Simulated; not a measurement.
(AlN)1/(ZnO)7 wurtzite (10-10) superlattice on ZnO

A (10-10) superlattice of 1 layers of AlN and 7 of ZnO (both in the wurtzite type), in-plane lattice that of ZnO; the cell holds Al2N2Zn14O14.

These are PBE (plane waves to 420 eV, PAW) values and carry that method's errors. No spin–orbit coupling; PBE gaps are too small against experiment. Its k-point mesh 7×5×1, Fermi–Dirac width 0.01 eV.

```
Item                                                                                             Result
----------------------------------------------------------------------  -------------------------------
period                                                                                          22.47 Å
in-plane lattice vector                                                                         3.279 Å
strain of bulk AlN held on this lattice, in plane and along the normal  +4.77 and +5.49 %, then -2.71 %
PBE gap of the superlattice over the mesh and listed points off it                              0.94 eV
```

```yaml
crystal:
  lattice:
    - [3.27949, 0.00000, 0.00000]
    - [0.00000, 5.29381, 0.00000]
    - [0.00000, 0.00000, 22.46659]
  atoms:
    - { symbol: Al, position: [0.00000, 0.98075, 0.00056] }
    - { symbol: N, position: [0.00000, 0.34429, 0.00627] }
    - { symbol: Al, position: [0.50000, 0.48075, 0.03798] }
    - { symbol: N, position: [0.50000, 0.84429, 0.03227] }
    - { symbol: Zn, position: [0.50000, 0.98421, 0.11543] }
    - { symbol: O, position: [0.50000, 0.38169, 0.11684] }
    - { symbol: Zn, position: [0.00000, 0.50191, 0.16098] }
    - { symbol: O, position: [0.00000, 0.88176, 0.16175] }
    - { symbol: Zn, position: [0.00000, 0.00278, 0.24531] }
    - { symbol: O, position: [0.00000, 0.38267, 0.24473] }
    - { symbol: Zn, position: [0.50000, 0.50417, 0.28730] }
    - { symbol: O, position: [0.50000, 0.88286, 0.28775] }
    - { symbol: Zn, position: [0.50000, 0.00380, 0.37190] }
    - { symbol: O, position: [0.50000, 0.38305, 0.37150] }
    - { symbol: Zn, position: [0.00000, 0.50400, 0.41377] }
    - { symbol: O, position: [0.00000, 0.88302, 0.41408] }
    - { symbol: Zn, position: [0.00000, 0.00398, 0.49832] }
    - { symbol: O, position: [0.00000, 0.38309, 0.49804] }
    - { symbol: Zn, position: [0.50000, 0.50398, 0.54022] }
    - { symbol: O, position: [0.50000, 0.88309, 0.54050] }
    - { symbol: Zn, position: [0.50000, 0.00400, 0.62477] }
    - { symbol: O, position: [0.50000, 0.38302, 0.62446] }
    - { symbol: Zn, position: [0.00000, 0.50380, 0.66664] }
    - { symbol: O, position: [0.00000, 0.88305, 0.66704] }
    - { symbol: Zn, position: [0.00000, 0.00417, 0.75124] }
    - { symbol: O, position: [0.00000, 0.38286, 0.75078] }
    - { symbol: Zn, position: [0.50000, 0.50278, 0.79323] }
    - { symbol: O, position: [0.50000, 0.88267, 0.79381] }
    - { symbol: Zn, position: [0.50000, 0.00191, 0.87756] }
    - { symbol: O, position: [0.50000, 0.38176, 0.87679] }
    - { symbol: Zn, position: [0.00000, 0.48421, 0.92311] }
    - { symbol: O, position: [0.00000, 0.88169, 0.92170] }
```
